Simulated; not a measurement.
WS2: pressure series

The reference is WS2 in the 2H-MoS2 type structure (space group P6_3/mmc, No. 194; layered, stacked along the Cartesian z axis).

```cif
data_S4W2
_chemical_formula_sum 'W2 S4'
_space_group_name_H-M_alt 'P 1'
_space_group_IT_number 1
_cell_length_a 3.15429
_cell_length_b 3.15429
_cell_length_c 12.14086
_cell_angle_alpha 90.000
_cell_angle_beta 90.000
_cell_angle_gamma 120.000
loop_
_space_group_symop_operation_xyz
  'x, y, z'
loop_
_atom_site_label
_atom_site_type_symbol
_atom_site_fract_x
_atom_site_fract_y
_atom_site_fract_z
_atom_site_occupancy
W1 W 0.33333 0.66667 0.25000 1
W2 W 0.66667 0.33333 0.75000 1
S1 S 0.33333 0.66667 0.62030 1
S2 S 0.66667 0.33333 0.12030 1
S3 S 0.66667 0.33333 0.37970 1
S4 S 0.33333 0.66667 0.87970 1
```

Cell and atoms are relaxed at each pressure.

Level of theory: PBE-D3(BJ)/PAW, without spin-orbit coupling, earlier PAW set.

Task: Only one of these has no band gap. Which?
(A) pressure 2.1 GPa
(B) pressure 15 GPa
(C) pressure 4.5 GPa
(D) pressure 30 GPa

Result: D, pressure 30 GPa. Computed: pressure 15 GPa: 0.26 eV; pressure 4.5 GPa: 0.63 eV; pressure 2.1 GPa: 0.75 eV; pressure 30 GPa: zero

The mesh was chosen for an insulator and is coarse for the gapless case. With W present, leaving out spin-orbit coupling can change the band edges. Load acts through the strain it causes; cell and atoms are relaxed under it. Stability against distortions was not tested. No other phases were tried under pressure. All final runs are without spin polarisation. A zero or small gap of WS2 under pressure 15 GPa and WS2 under pressure 30 GPa can be the functional's error rather than a property of the material.
